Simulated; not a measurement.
```xyz
8
Lattice="3.5940 0.0000 0.0000 -1.7970 3.1125 0.0000 0.0000 0.0000 11.7520" Properties=species:S:1:pos:R:3 pbc="T T T"
Sn     0.0000     0.0000    -0.0008
C      0.0000     0.0000     2.2071
Sn     0.0000     4.1500     2.9370
C      0.0000     4.1500     5.1397
Sn     0.0000     2.0750     5.8751
C      0.0000     2.0750     8.0831
Sn     0.0000     4.1500     8.8130
C      0.0000     4.1500    11.0157
```

Methods: PBE (plane waves to 420 eV, PAW); HSE06 (plane waves to 420 eV, PAW). Geometries and values that name no level are of the first. Spin–orbit coupling is left out. Its k-point mesh 9×9×3, Fermi–Dirac width 0.01 eV. HSE06 ran on meshes of its own (6×6×2); its edges and gaps are taken over the mesh and over extra points off it, mostly where PBE has its edges.

Q: Which polytype is this, and how does it compare with the cubic form?

A: SnC 4H (hchc), stacking ACBC, hexagonality 50 %, space group P6_3mc (a hypothetical crystal, as bulk SnC is not a known compound in this or the cubic form); -1.6 meV/atom against 3C, layer spacing over a = 0.8175 (ideal 0.8165), PBE gap 0.71 eV, HSE06 gap 1.50 eV.
